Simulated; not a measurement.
## Quick settings and what they miss: NbN (P6_3/mmc, 4 atoms in the cell)

Self-consistent single point.

```
NbN
1.0
    2.90150     0.00000     0.00000
   -1.45075     2.51277     0.00000
    0.00000     0.00000     5.79792
Nb N
2 2
Direct
  0.00000   0.00000   0.50000
  0.00000   0.00000   0.00000
  0.66667   0.33333   0.25000
  0.33333   0.66667   0.75000
```

Method of the run: LDA (PW92), default PAW files made with PBE (plane waves).

Base settings: basis.ecutwfc = 420 eV; kpoints.mp_grid.grid = 9 9 4; hamiltonian.xc = lda; hamiltonian.pseudopotentials = {kind: paw} (the program's default PAW files); scf.occupations.method = methfessel_paxton; scf.occupations.width = 0.1 eV.

Tight run (finer mesh or higher cutoff; not a proven limit): basis.ecutwfc: 420 eV → 590 eV; kpoints.mp_grid.grid: 9 9 4 → 13 13 6; scf.convergence.dr2_threshold: default (1e-07 eV) → 1e-09 eV. It gave Fermi level (on the code's own zero) 19.32 eV; pressure -3.77 GPa.

Quick runs, as changes from the base:
- A: the base itself
- B: basis.ecutwfc: 420 eV → 250 eV; kpoints.mp_grid.grid: 9 9 4 → 6 6 6
- C: kpoints.mp_grid.grid: 9 9 4 → 4 4 4; scf.occupations.method: methfessel_paxton → fermi_dirac; scf.occupations.width: 0.1 eV → 0.272 eV; scf.convergence.dr2_threshold: default (1e-07 eV) → 0.001 eV
- D: basis.ecutwfc: 420 eV → 210 eV; kpoints.mp_grid.grid: 9 9 4 → 4 4 4
- E: basis.ecutwfc: 420 eV → 250 eV; kpoints.mp_grid.grid: 9 9 4 → 1 1 1; hamiltonian.xc: lda → pbesol; scf.occupations.width: 0.1 eV → 0.136 eV [PBEsol]
- F: basis.ecutwfc: 420 eV → 295 eV; kpoints.mp_grid.grid: 9 9 4 → 4 4 4; scf.occupations.method: methfessel_paxton → cold; scf.occupations.width: 0.1 eV → 0.2 eV; scf.convergence.dr2_threshold: default (1e-07 eV) → 0.001 eV

Energies are extrapolated to zero smearing width, which holds to low order in the width alone.

Dashes: energy of E, another energy zero.

† marks runs with another functional, U, potentials or spin treatment: their distance from the tight run is not a convergence error alone.

The count of work is k-points × plane waves × bands × iterations; it is no time. 

Pressures in the table are the program's without its Pulay estimate, at a fixed set of plane waves; the tight run's value above holds the estimate.

The starting cell comes from a database of computed structures (which also holds hypothetical and non-ambient phases and stackings), without a prior relaxation at this level. Its lattice was rescaled by a random factor within 2.5 % of one. Spin polarisation is off. In the base run, with a pressure of about -4 GPa the cell is away from its equilibrium volume at this level.

| run | energy less tight (meV/atom) | pressure less tight (GPa) | count of work / tight |
|---|---|---|---|
| A | 2.0 | -0.66 | 0.22 |
| B | 757.9 | -54.53 | 0.082 |
| C | 45.2 | 1.03 | 0.079 |
| D | 2174.7 | -124.17 | 0.028 |
| E† | – | 24.05 | 0.0034 |
| F | 257.9 | -18.03 | 0.022 |

Among the runs at the tight run's level, the energy misses run from 2.0 to 2174.7 meV/atom.

Keys are those of the program.
